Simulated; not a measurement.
**What biaxial strain −2.50 %, plane normal [001], relaxed out of plane does to LiCl**

Base system: LiCl in the rock salt structure (space group Fm-3m, No. 225; a = 5.1504 Å). Axes: x, y, z lie along the cube axes.

Perturbation: compressive biaxial strain of 2.50 % in the plane normal to [001], as in epitaxy on a mismatched substrate; the out-of-plane cell vector and the atoms relax.

Level of theory: Kohn–Sham DFT with the PBE functional, run with PAW and 420 eV plane waves, spin-orbit coupling left out. Γ-centred 11×11×11 mesh, Fermi–Dirac width 0.05 eV.

| quantity | base | changed | shift |
|---|---|---|---|
| volume per atom | 17.08 Å³ | 16.61 Å³ | -0.47 Å³ |
| shortest interatomic distance | 257.5 pm | 251.1 pm | -6.4 pm |
| energy relative to the base (free energy F) | 0 meV/atom | +4.1 meV/atom | +4.1 meV/atom |
| band gap | 6.26 eV | 6.35 eV | +0.09 eV |
| gap character | direct at Γ | direct at Γ | – |
| electron mass | 0.47 mₑ (at Γ) | 0.45 mₑ out of plane, 0.48 mₑ in plane (at Γ) | – |
| hole mass | – | 0.59 mₑ out of plane, 2.0 mₑ in plane (at Γ) | – |
| valence-band top at Γ (three highest levels, from the VBM) | – | 0.00, -0.11, -0.11 eV | – |
| valley order (the lowest conduction-band minima on the path, energy above the VBM, named in the base's zone) | Γ 6.26 eV; L along ⟨111⟩ 6.73 eV | Γ 6.35 eV; L along [1-1-1] 6.68 eV; X along [100] 7.77 eV | – |
| out-of-plane strain | – | +2.31 % | – |
| ratio −ε⊥/ε∥ | – | 0.92 | – |

Final structure (turned so that z lies along the plane normal):

```yaml
crystal:
  lattice:
    - [3.55082, 0.00000, 0.00000]
    - [0.00000, 3.55082, 0.00000]
    - [1.77541, -1.77541, 2.63470]
  atoms:
    - { symbol: Li, position: [0.00000, 0.00000, 0.00000] }
    - { symbol: Cl, position: [0.50000, 0.50000, 0.00000] }
```

Masses are band curvatures over ±0.01 Å⁻¹ around the edge. Whether these cells are dynamically stable was not tested. Labels are those of the standard path for the cell's own space group.
